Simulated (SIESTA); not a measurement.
A self-consistent single point of the (111) slab of HfO2 (cut from a parent of space group no. 225; 6 atoms in the cell) with SIESTA.

Method: GGA PBE, numerical atomic orbitals DZP, PseudoDojo PBE standard norm-conserving potentials (rewritten from UPF to PSML) (SIESTA).

```xyz
6
Lattice="3.5813 0.0000 0.0000 1.7907 3.1015 0.0000 0.0000 0.0000 18.3862" Properties=species:S:1:pos:R:3 pbc="T T T"
Hf     3.5813     2.0677     7.7310
Hf     0.0000     0.0000    10.6551
O      1.7907     1.0338     7.0000
O      0.0000     0.0000     8.4620
O      3.5813     2.0677     9.9241
O      1.7907     1.0338    11.3862
```

Reference input (self-consistent single point, DFT, GGA PBE, numerical atomic orbitals DZP, PseudoDojo PBE standard norm-conserving potentials (rewritten from UPF to PSML)): XC.functional = GGA; XC.authors = PBE; potentials = PseudoDojo PBE standard; PAO.BasisSize = DZP; PAO.EnergyShift = 0.005 Ry; MeshCutoff = 350 Ry; kgrid.MonkhorstPack = 4 4 1; OccupationFunction = FD; ElectronicTemperature = 232.09 K; MaxSCFIterations = 150; SCF.Mixer.Method = Pulay; SCF.Mixer.Weight = 0.1. This run's input differs from it in these lines:

```diff
@@ -30,3 +30,3 @@
 PAO.EnergyShift              0.005 Ry
-MeshCutoff                   350 Ry
+MeshCutoff                   175 Ry
 %block kgrid.MonkhorstPack
```

Output, abridged:

```
        iscf     Eharris(eV)        E_KS(eV)     FreeEng(eV)     dDmax    Ef(eV) dHmax(eV)
   scf:    1    -4829.710728    -4862.075101    -4862.075101  1.782865 -6.202488 12.507449
   scf:    2    -4876.070244    -4869.454481    -4869.454481  0.110461 -6.749371  8.715804
   scf:    3    -4879.401907    -4878.044466    -4878.044466  0.248803 -3.415663  2.016079
   scf:    4    -4872.085142    -4876.144663    -4876.144663  0.133859 -3.271706  4.683684
   scf:    5    -4877.824216    -4877.028224    -4877.028224  0.035522 -3.651500  3.858769
   [... 3 lines left out ...]
   scf:    9    -4878.226085    -4878.240712    -4878.240712  0.019734 -4.193175  0.281310
   scf:   10    -4878.246528    -4878.246148    -4878.246148  0.005272 -4.221541  0.027197
   scf:   11    -4878.246240    -4878.246222    -4878.246222  0.000846 -4.212361  0.001501
   scf:   12    -4878.246222    -4878.246222    -4878.246222  0.000047 -4.212472  0.000969
SCF Convergence by DM+H criterion
max |DM_out - DM_in|         :     0.0000471755
max |H_out - H_in|      (eV) :     0.0009688885
SCF cycle converged after 12 iterations

Using DM_out to compute the final energy and forces

siesta: E_KS(eV) =            -4878.2462

siesta: E_KS - E_eggbox =     -4878.2462

siesta: Atomic forces (eV/Ang):
     1    0.000122    0.000071    0.865221
     2   -0.000132   -0.000076   -0.864372
     3    0.000149    0.000086   -0.787222
     4    0.000172    0.000098    0.803143
     5   -0.000207   -0.000118   -0.803222
     6   -0.000100   -0.000057    0.786086
   Tot    0.000004    0.000004   -0.000365
   Max    0.865221
   Res    0.472793    sqrt( Sum f_i^2 / 3N )
   Max    0.865221    constrained

   [... lines left out ...]
siesta: FreeEng =     -4878.246222
   [... lines left out ...]

siesta: Cell volume =        204.225559 Ang**3

siesta: Pressure (static):
siesta:                Solid            Molecule  Units
siesta:          -0.00016384         -0.00015935  Ry/Bohr**3
siesta:          -0.01504338         -0.01463051  eV/Ang**3
siesta:         -24.10215121        -23.44065749  kBar

siesta: Electric dipole (a.u.)  =   -0.000000   -0.000000   -0.000132
siesta: Electric dipole (Debye) =   -0.000000   -0.000000   -0.000337
```

The run converged in 12 iterations. Against the reference run the free energy goes up by 1.6 meV/atom, the largest force moves little (0.872 to 0.865 eV/Å) and the gap on the mesh moves little (4.187 to 4.186 eV).

The starting cell has typed, rounded lattice constants, without a prior relaxation at this level. The slab is cut from that crystal, and its faces are unrelaxed. Its lattice was rescaled by up to half a per cent. Spin-orbit coupling is off. Spin polarisation is off, though cut faces can carry moments; a gap of a slab can lie between surface states. Values carry the incompleteness of an atom-centred basis.
